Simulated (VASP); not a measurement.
# KI: energy against strain

KI (rock salt, Fm-3m, 46.388 Å³/atom and stress up to 0.01 GPa in the relaxed cell, cube axes along x, y and z) under an equal strain ε along x and y, with z held. PBE in VASP (plane waves, PAW), 480 eV, 8×8×8 Γ-centred mesh, Gaussian smearing 0.05 eV; ions are relaxed, or left where forces stay under 0.02 eV/Å, within the symmetry of each cell. Against the start cell, which lies near the measured one, the relaxed cell differs by 5.0 % in volume; the values below rest on it.

Here s stands for strain and y for E less E0.

| strain (%) | E less E0 (meV/atom) |
|---|---|
| -1.50 | 2.08 |
| -1.00 | 0.94 |
| -0.50 | 0.25 |
| 0.00 | 0.00 |
| 0.50 | 0.16 |
| 1.00 | 0.69 |
| 1.50 | 1.58 |
| 3.00 | ? |

Q: Fit y against s with a parabola, and predict the withheld value at s = 3.00.

A: Least squares gives y = 0.001 - 0.1493·s + 0.8129·s². Residuals (row less fit): 0.026, -0.023, -0.029, -0.001, 0.030, 0.025, -0.026; standard error 0.033 (degrees of freedom: 4). Twice the quadratic coefficient over the volume, 2 × 0.8129 meV × 10⁴ × 0.1602 / 46.388 Å³, is the elastic constants 2(C11 + C12) = 56.2 ± 1.0 GPa (± standard error of the fit, which holds the terms cut off). At the withheld row, y = 0.001 - 0.1493 × 3.0 + 0.8129 × 3.0² = 6.869 meV/atom. The calculation gives 6.15 meV/atom, 0.719 meV/atom below the prediction (11.7 % of the range of y in the table). The row lies outside the fitted rows, so this is an extrapolation. From the scatter of the fitted rows alone, a prediction at this place has a standard error of 0.125 meV/atom, so the miss is 5.8 times that.

A polynomial of degree 3 through the 12 other runs of the series gives 6.11 there, so most of the miss is curvature that the fit leaves out. Spin-orbit coupling is left out, which can shift these values for the heavy elements here. Rows are the converged runs of the series near zero and its far end, less any whose ions stayed unrelaxed beside relaxed ones; series whose fitted rows scatter by over a few per cent of the range, as at a crossing or softening among them, aren't shown in this form. Most that stay on the fit to the last digits aren't either.
